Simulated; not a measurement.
```xyz
20
Lattice="3.0078 0.0000 0.0000 0.0000 3.0078 0.0000 0.0000 0.0000 19.9582" Properties=species:S:1:pos:R:3 pbc="T T T"
Al     0.0000     0.0000     0.0204
N      1.5039     1.5039     0.0210
Al     1.5039     1.5039     1.9966
N      0.0000     0.0000     1.9977
Al     0.0000     0.0000     3.9696
N      1.5039     1.5039     3.9695
Al     1.5039     1.5039     5.9413
N      0.0000     0.0000     5.9413
Al     0.0000     0.0000     7.9131
N      1.5039     1.5039     7.9132
Al     1.5039     1.5039     9.8861
N      0.0000     0.0000     9.8850
Al     0.0000     0.0000    11.8623
N      1.5039     1.5039    11.8617
V      1.5039     1.5039    14.0159
N      0.0000     0.0000    13.8376
V      0.0000     0.0000    15.9204
N      1.5039     1.5039    15.9204
V      1.5039     1.5039    17.8250
N      0.0000     0.0000    18.0032
```

Computed with PBE (plane waves to 420 eV, PAW). No spin–orbit coupling; the runs are not spin-polarised. Its k-point mesh 12×12×2, Fermi–Dirac width 0.05 eV.

**Question.** This cell holds two materials in layers. Name them, and estimate how far the bulk of each is strained, in plane and along the normal, when held on this in-plane lattice and free to relax along the normal.

**Answer.** A (001) superlattice of 7 layers of AlN and 3 of VN (both in the rock salt type), in-plane lattice that of MgO; the cell holds Al7N10V3 (AlN held in this type, which need not be the stable form).
```
Property                                                                                Value
----------------------------------------------------------------------  ---------------------
strain of bulk AlN held on this lattice, in plane and along the normal  +4.50 %, then -3.11 %
strain of bulk VN held on this lattice, in plane and along the normal   +3.33 %, then -1.78 %
```
